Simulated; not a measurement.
A set of related cells and their density of states at the Fermi level.

Cell A: Ta (bcc, Im-3m), 1 atom in the cell, k-point mesh 26×26×26 on the run's own vectors.
```
CELL_PARAMETERS angstrom
     -1.66030     1.66030     1.66030
      1.66030    -1.66030     1.66030
      1.66030     1.66030    -1.66030
ATOMIC_POSITIONS crystal
  Ta 0.00000 0.00000 0.00000
```

Cell B: Ta2N (anti-CdI2 type, P-3m1), 3 atoms in the cell; this is a cell whose start was taken from, or built on, an entry of a structure database, and that this text hasn't matched to a measured one, k-point mesh 12×12×8 on the run's own vectors.
```
CELL_PARAMETERS angstrom
      3.10516     0.00000     0.00000
     -1.55258     2.68915     0.00000
      0.00000     0.00000     4.87282
ATOMIC_POSITIONS crystal
  Ta 0.66667 0.33333 0.74584
  Ta 0.33333 0.66667 0.25416
  N  0.00000 0.00000 0.00000
```

Cell C: TaN (P-6m2), 2 atoms in the cell; this is a cell whose start was taken from, or built on, an entry of a structure database, and that this text hasn't matched to a measured one, k-point mesh 12×18×18 on the run's own vectors.
```xyz
2
Lattice="0.0000 0.0000 2.8977 2.9500 0.0000 0.0000 -1.4750 2.5548 0.0000" Properties=species:S:1:pos:R:3 pbc="T T T"
Ta     0.0000     0.0000     1.4488
N      1.4750     0.8516     0.0000
```

All numbers come from an electronic-structure code, plane waves with PAW, its PAW set soft_1, cutoff 500 eV. The structures are at rest with PBE; other levels are single points on them. Neutral cells; Fermi-Dirac smearing of at most 0.10 eV in the solids, energies taken to zero width. The lattices are those relaxed with PBE, so at other levels the solids can be strained. The runs are scalar-relativistic, without spin-orbit coupling. A dispersion term ran beside these levels; it doesn't touch the electrons. Both spins, broadened by a Gaussian of 0.2 eV on the run's mesh.

Problem. What does r2SCAN give for the density of states at the Fermi level of each cell (states/eV per atom)?

Solution. 
| system | r2SCAN |
|---|---|
| A | 1.3 |
| B | 0.41 |
| C | 0.03 |

With r2SCAN the value is lowest for C and highest for A.
